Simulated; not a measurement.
# Effect of biaxial strain −2.00 %, plane normal [111], relaxed out of plane on KTaO3

The reference is KTaO₃ in the cubic perovskite structure (space group Pm-3m, No. 221; a = 3.985 Å). Axes: x, y, z lie along the cube axes.

Perturbation: biaxial strain −2.00 %, plane normal [111], relaxed out of plane (Cartesian); in-plane vectors clamped, the third vector and the atoms free.

Level of theory: PBEsol (PAW, no spin-orbit coupling). k-mesh 8×8×8 (Γ-centred); smearing 0.05 eV (Fermi–Dirac).

The volume per atom decreases by 0.30 Å³ (12.66 Å³ → 12.36 Å³) and the shortest interatomic distance decreases by 0.015 Å to 1.978 Å. The energy increases by 12 meV/atom and the pressure (mean of the normal stresses, compression positive) goes from zero to 5.02 GPa. The band gap decreases by 0.02 eV to 2.12 eV and the gap character amounts to indirect, T → Γ. The smallest direct gap shrinks by 0.08 eV, from 2.75 eV to 2.67 eV and the out-of-plane strain is +1.69 %. The ratio −ε⊥/ε∥ amounts to 0.85 and the mean in-plane stress (compression positive) is +7.5 GPa.

With Ta present, leaving out spin-orbit coupling can change the band edges. No phonon test of stability was made. Labels are those of the standard path for the cell's own space group.
